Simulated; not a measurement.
The starting structures come from a database of crystals and need not be the phases stable at ambient conditions.

 Where the default PAW files enter, the runs use the earlier of the program's two default sets.

The decay constant κ of evanescent states in the gap governs leakage through a thin film.

Data:

```
CELL_PARAMETERS angstrom
      6.69174     0.00000     0.00000
      3.34587     6.62914     0.00000
      3.34587    -0.56291     1.84790
ATOMIC_POSITIONS crystal
  Al 0.66660 0.00007 0.00007
  Al 0.83326 0.50007 0.50007
  P  0.29174 0.37493 0.37493
  P  0.45840 0.87493 0.87493
```

Space group of this cell: P6_3mc, wurtzite. The cell is taken as given.

Transport runs along the normal of the first two printed cell vectors, the (111) plane of the conventional cell.

The gap is the functional's own. No spin-orbit coupling. Mid-gap values are interpolated on the energy grid.

Task: Compute, with PBEsol, the band gap and the smallest decay constant κ at mid-gap.

Result: Gap 1.83 eV on a 16×16×16 mesh; κ = 0.166 1/Å, at (0.000, 0.500) of the in-plane reciprocal vectors. At the zone centre, at the nearest computed energy, the slowest state has κ = 0.17 1/Å.
